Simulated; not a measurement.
SrSnO$_{3}$ (Pm-3m), PBE, rigid bands: Condition of this run: functional PBE, cell relaxed with it. band gap 1.02 eV, N_c = 1.87e18 cm⁻³ and N_v = 3.41e20 cm⁻³ at 300 K, conductivity masses of 0.188 mₑ (electrons) and 1.98 mₑ (holes). Take k_BT = 0.02585 eV.

### Question
What built-in voltage has an abrupt junction with N_A = 1e16 and N_D = 1e17 cm⁻³, all dopants ionised?

### Answer
V_bi = E_g/e − (k_BT/e) ln(N_c N_v/(N_A N_D)) = 1.02 − 0.02585 × 13.37 = 0.67 V. It follows the computed gap one for one.

### Question
Find the intrinsic carrier density and the intrinsic Fermi level.

### Answer
n_i = √(N_c N_v) exp(−E_g/2k_BT) = 2.53e19 × exp(−19.73) = 6.8e10 cm⁻³. The level lies (k_BT/2) ln(N_v/N_c) = 67 meV from mid-gap (positive towards the conduction band). Each 0.1 eV added to the gap lowers n_i by a factor of 6.9.

### Question
What thermal injection velocity √(2k_BT/πm) limits a ballistic channel?

### Answer
1.24e7 cm/s for electrons and 3.82e6 cm/s for holes, a ratio of √(m_h/m_e) = 3.25, for dilute carriers.

Rigid, parabolic bands with the computed gap. PBE puts the gap of this wide-gap oxide far too low, so a real junction would have a much higher built-in voltage and the real crystal a vastly lower intrinsic density. The masses take one relaxation time for all states. Spin-orbit coupling is left out; where it splits the top of the valence band, N_v and the p-type Seebeck coefficient come out somewhat high without it.

Formula and space group known from diffraction (Crystallography Open Database), not checked to be the room-temperature form: SrSnO3 (Pm-3m).
